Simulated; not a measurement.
## Thickness series in Sb

Consider Sb in the A7 type structure (space group R-3m, No. 166; layered).

Sb is modelled in the trigonal space group R-3m, hexagonal axes (No. 166), Pearson symbol hR2. Lattice parameters: a = b = 4.328 Å, c = 11.344 Å, α = β = 90.00°, γ = 120.00°. Sb on 6c is coordinated by 3 Sb at 2.920 Å and 3 Sb at 3.377 Å (octahedral). (Neighbours: up to the widest gap in distance over summed covalent radii, below 1.35, at either atom.)
(The calculation used a cell of 2 atoms; values per cell refer to that cell.)

Free-standing slabs (2 atom(s) a layer) normal to the stacking axis with 15 Å of vacuum; in-plane cell relaxed.

The values are results of r2SCAN+rVV10, spin-orbit coupling left out, not measurements.

Notes on the quantities. excess energy per area of both faces: slab less bulk energy over the cell's area: twice a surface energy; uncertain by up to 0.06 J/m².

```csv
change,band gap,excess energy per area of both faces,in-plane lattice parameter a,shortest interatomic distance
base,zero,–,4.328 Å,2.920 Å
1 layer,1.50 eV,0.43 J/m²,4.070 Å,2.855 Å
2 layers,0.22 eV,0.53 J/m²,4.195 Å,2.882 Å
3 layers,zero,0.6 J/m²,4.235 Å,2.888 Å
```

Slab and bulk use different k-meshes, which limits the precision of the excess energy. Spin-orbit coupling, missing from the scalar runs, can matter with Sb. No phonon test of stability was made. Bulk Sb is a semimetal in reality too, so its zero gap is no error of the functional; the small or zero gaps of the 2- and 3-layer slabs can depend on the functional.
